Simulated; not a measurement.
**Response to strain in K2S**

Consider K₂S in the anti-fluorite structure (space group Fm-3m, No. 225; a = 7.4620 Å).

Strains are applied to the cell and any free atomic positions relax.

Computed with plane-wave PAW DFT at the PBE level (unnamed code 420 eV), no spin-orbit coupling.

Notes on the quantities. energy relative to the base: free energy F.

```csv
isotropic strain (%),energy relative to the base (meV/atom)
-2.5,12.2
-2,7.7
-1.5,4.3
-1,1.9
-0.5,0.5
0,0.0
0.5,0.4
1.5,?
2.5,10.1
```

**Question.** Fit ΔE = Aε² + Bε³ (ε in %) to the rows shown and predict the withheld row.

**Answer.** Least squares on the printed values gives A = 1.79 and B = -0.068 meV/atom (largest residual 0.1 meV/atom); this predicts 3.8 meV/atom, and the run gives 3.7 meV/atom, in agreement.

No phonon test of stability was made.
